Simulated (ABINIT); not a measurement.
# Worked example: self-consistent single point of SnSb (Fm-3m, 2 atoms in the cell) in ABINIT

Method of the run: PBEsol, norm-conserving pseudopotentials (PseudoDojo nc-sr-04 PBEsol standard) (plane waves; ABINIT).

Input as run:

```
# SnSb, PseudoDojo nc-sr-04 PBEsol standard
pp_dirpath "./"
pseudos "Sn.upf, Sb.upf"
acell 3*1.0
rprim
        -0.0000000000    5.8001552916    5.8001552916
         5.8001552916   -0.0000000000    5.8001552916
         5.8001552916    5.8001552916    0.0000000000
natom 2
ntypat 2
znucl 50 51
typat 1 2
xred
         0.5000000000    0.5000000000    0.5000000000
         0.0000000000    0.0000000000    0.0000000000
ecut 1088 eV
occopt 3
tsmear 0.00367493
nband 21
kptopt 1
ngkpt 12 12 12
nshiftk 1
shiftk 0 0 0
nstep 80
toldfe 1.0e-09
prtwf 0
prtden 0
```

Output, abridged:

```
 Symmetries : space group Fm -3 m (#225); Bravais cF (face-center cubic)

 -outvars: echo values of preprocessed input variables --------
            acell      1.0000000000E+00  1.0000000000E+00  1.0000000000E+00 Bohr
             ecut      3.99832660E+01 Hartree
              ixc     -116133
         kptrlatt       12    0    0      0   12    0      0    0   12
          kptrlen      9.84318993E+01
            natom           2
            nband          21
            ngfft          48      48      48
             nkpt          72
            nstep          80
             nsym          48
           ntypat           2
           occopt           3
            rprim     -0.0000000000E+00  5.8001552916E+00  5.8001552916E+00
                       5.8001552916E+00 -0.0000000000E+00  5.8001552916E+00
                       5.8001552916E+00  5.8001552916E+00  0.0000000000E+00
          spgroup         225
           toldfe      1.00000000E-09 Hartree
           tsmear      3.67493000E-03 Hartree
            typat      1  2
             xred      5.0000000000E-01  5.0000000000E-01  5.0000000000E-01
                       0.0000000000E+00  0.0000000000E+00  0.0000000000E+00
            znucl       50.00000   51.00000

== DATASET  1 ==================================================================

 Real(R)+Recip(G) space primitive vectors, cartesian coordinates (Bohr,Bohr^-1):
 R(1)=  0.0000000  5.8001553  5.8001553  G(1)= -0.0862046  0.0862046  0.0862046
 R(2)=  5.8001553  0.0000000  5.8001553  G(2)=  0.0862046 -0.0862046  0.0862046
 R(3)=  5.8001553  5.8001553  0.0000000  G(3)=  0.0862046  0.0862046 -0.0862046
 Unit cell volume ucvol=  3.9025534E+02 bohr^3
 Angles (23,13,12)=  6.00000000E+01  6.00000000E+01  6.00000000E+01 degrees

 getcut: wavevector=  0.0000  0.0000  0.0000  ngfft=  48  48  48
         ecut(hartree)=     39.983   => boxcut(ratio)=   2.05581

12 -116133 3 -1 1630                          pspcod,pspxc,lmax,lloc,mmax
     nproj     2     2     2     2

12 -116133 3 -1 1426                          pspcod,pspxc,lmax,lloc,mmax
     nproj     2     2     2     2

   3.19226747E+03                                ecore*ucvol(ha*bohr**3)

_setup2: Arith. and geom. avg. npw (full set) are    4712.067    4712.057

--- !BeginCycle
solver: {iscf: 7, nstep: 80, nline: 4, wfoptalg: 0, }
tolerances: {toldfe: 1.00E-09, }
...

     iter   Etot(hartree)      deltaE(h)  residm     vres2
 ETOT  1  -169.04798494164    -1.690E+02 8.678E-01 1.235E+01
 ETOT  2  -169.42107838081    -3.731E-01 1.532E-02 1.664E+01
 ETOT  3  -169.42314635373    -2.068E-03 1.974E-03 4.014E+00
 ETOT  4  -169.42373165844    -5.853E-04 9.610E-04 2.943E-02
 ETOT  5  -169.42373365887    -2.000E-06 1.497E-03 6.159E-03
 ETOT  6  -169.42373468881    -1.030E-06 6.679E-04 2.130E-04
 ETOT  7  -169.42373471998    -3.117E-08 6.630E-04 8.445E-07
 ETOT  8  -169.42373472002    -3.752E-11 5.364E-04 6.927E-07
 ETOT  9  -169.42373472012    -9.987E-11 3.765E-04 9.640E-09

 At SCF step    9, etot is converged :
  for the second time, diff in etot=  9.987E-11 < toldfe=  1.000E-09

 Cartesian components of stress tensor (hartree/bohr^3)
  sigma(1 1)=  4.97016471E-05  sigma(3 2)=  0.00000000E+00
  sigma(2 2)=  4.97016471E-05  sigma(3 1)=  0.00000000E+00
  sigma(3 3)=  4.97016471E-05  sigma(2 1)=  0.00000000E+00

 ----iterations are completed or convergence reached----

 reduced coordinates (array xred) for    2 atoms
       0.500000000000      0.500000000000      0.500000000000
       0.000000000000      0.000000000000      0.000000000000
 cartesian forces (eV/Angstrom) at end:
    1     -0.00000000000000    -0.00000000000000    -0.00000000000000
    2     -0.00000000000000    -0.00000000000000    -0.00000000000000
 frms,max,avg= 0.0000000E+00 0.0000000E+00   0.000E+00  0.000E+00  0.000E+00 e/A
 length scales=  1.000000000000  1.000000000000  1.000000000000 bohr
              =  0.529177208590  0.529177208590  0.529177208590 angstroms
 Fermi (or HOMO) energy (hartree) =   0.09411   Average Vxc (hartree)=  -0.38366
 Eigenvalues (hartree) for nkpt=  72  k points:
 kpt#   1, nband= 21, wtk=  0.00058, kpt=  0.0000  0.0000  0.0000 (reduced coord)
  -0.96248   -0.96248   -0.96209   -0.96209   -0.96209   -0.69151   -0.69151   -0.69118
  -0.69118   -0.69118   -0.33644    0.00253    0.06532    0.06532    0.06532    0.26049
   0.26049    0.26049    0.29316    0.29316    0.29316
      occupation numbers for kpt#   1
   2.00000    2.00000    2.00000    2.00000    2.00000    2.00000    2.00000    2.00000
   2.00000    2.00000    2.00000    2.00000    1.99921    1.99921    1.99921    0.00000
   0.00000    0.00000    0.00000    0.00000    0.00000
 prteigrs : prtvol=0 or 1, do not print more k-points.

--- !EnergyTerms
comment             : Components of total free energy in Hartree
kinetic             :  1.00124605225341E+02
hartree             :  3.94741776269019E+01
xc                  : -4.43026438227227E+01
Ewald energy        : -1.02924603945350E+02
psp_core            :  8.17994554567062E+00
local_psp           : -8.31843212144713E+01
non_local_psp       : -8.67896556325847E+01
internal            : -1.69422496217215E+02
'-kT*entropy'       : -1.23850290409231E-03
total_energy        : -1.69423734720119E+02
total_energy_eV     : -4.61025428046398E+03
band_energy         : -1.72811138512804E+01
...

-Cartesian components of stress tensor (GPa)         [Pressure= -1.4623E+00 GPa]
- sigma(1 1)=  1.46227270E+00  sigma(3 2)=  0.00000000E+00
- sigma(2 2)=  1.46227270E+00  sigma(3 1)=  0.00000000E+00
- sigma(3 3)=  1.46227270E+00  sigma(2 1)=  0.00000000E+00

 Calculation completed.
```

The run converged in 9 iterations.

The starting cell comes from a database of computed structures (which also holds hypothetical and non-ambient phases and stackings), without a prior relaxation at this level.

Cost on one core of a shared machine: roughly 3 min.
